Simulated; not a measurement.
Start from SiC (space group P6_3mc, No. 186; a = 3.0941 Å, c = 10.1292 Å).

(Cell as relaxed with PBE.)

Levels (PAW, earlier PAW set): PBE (420 eV, spin-orbit coupling left out); r2SCAN (500 eV, no SOC).

Each level relaxes its own structure.

| base | PBE | r2SCAN |
|---|---|---|
| volume per atom | 10.50 Å³ | 10.33 Å³ |
| lattice parameter a | 3.094 Å | 3.078 Å |
| band gap | 2.22 eV | 2.60 eV |

The change: Mg takes the place of Si on all its sites; the structure is relaxed again.

```
quantity              PBE  r2SCAN
---------------  --------  ------
c/a ratio           2.408     ___
volume per atom  13.44 Å³     ___
```

Problem. Given the PBE results, estimate those of r2SCAN.

Solution. 
- c/a ratio, r2SCAN: 2.399
- volume per atom, r2SCAN: 13.23 Å³

PBE's c/a ratio lies 0.0098 above r2SCAN's; PBE's volume per atom lies 0.217 Å³ above r2SCAN's (1.6 %). Neither level is exact; r2SCAN is the comparison here, not a measurement.

Whether these cells are dynamically stable was not tested. As relaxed here, MgC is a hypothetical phase, not in the database extracts checked. The final runs are not spin-polarised. MgC changed shape or symmetry markedly on relaxing and may have left the parent's structure type.
